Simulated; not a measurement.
A structure of (Si,Ge) alloy cell Ge3Si (hexagonal diamond (lonsdaleite) start) off equilibrium:

```xyz
16
Lattice="-3.9957 0.0000 -6.6058 3.9985 0.0000 -6.6075 3.9971 -6.9227 -0.0009" Properties=species:S:1:pos:R:3 pbc="T T T"
Ge     1.9926    -1.1329    -6.1997
Ge    -1.9898    -1.1046    -6.1955
Ge     3.9719    -4.6599    -6.1478
Si     0.0323    -4.6536    -6.1966
Ge    -0.0059    -2.3568    -7.0174
Ge     4.0059    -2.3285    -7.0149
Si     1.9691    -5.7305    -7.0172
Ge     6.0237    -5.7242    -7.0677
Ge     0.0094    -2.3568    -9.4993
Ge    -0.0067    -2.3285    -2.8960
Ge     1.9741    -5.7242    -9.4508
Si     2.0301    -5.7305    -2.8937
Ge     2.0066    -1.1329    -3.7112
Ge     1.9934    -1.1046   -10.3212
Si     3.9670    -4.6536    -3.7143
Ge     4.0259    -4.6599   -10.3706
```

The numbers are results of PBE (plane waves to 420 eV, PAW), not measurements. No spin–orbit coupling. Its k-point mesh 4×4×4, Fermi–Dirac width 0.01 eV.

Q: What forces act on the atoms (eV/Å, in the order given), and what is the pressure?

A: 
| atom | Fx | Fy | Fz |
|---|---|---|---|
| Ge1 | 0.103 | -0.064 | -0.131 |
| Ge2 | -0.109 | -0.047 | -0.182 |
| Ge3 | -0.005 | 0.187 | -0.142 |
| Si4 | -0.114 | 0.161 | -0.089 |
| Ge5 | 0.109 | 0.047 | 0.182 |
| Ge6 | -0.103 | 0.064 | 0.131 |
| Si7 | 0.114 | -0.161 | 0.089 |
| Ge8 | 0.005 | -0.187 | 0.142 |
| Ge9 | -0.109 | 0.047 | -0.182 |
| Ge10 | 0.103 | 0.064 | -0.131 |
| Ge11 | -0.005 | -0.187 | -0.142 |
| Si12 | -0.114 | -0.161 | -0.089 |
| Ge13 | -0.103 | -0.064 | 0.131 |
| Ge14 | 0.109 | -0.047 | 0.182 |
| Si15 | 0.114 | 0.161 | 0.089 |
| Ge16 | 0.005 | 0.187 | 0.142 |

Pressure: -0.05 GPa.
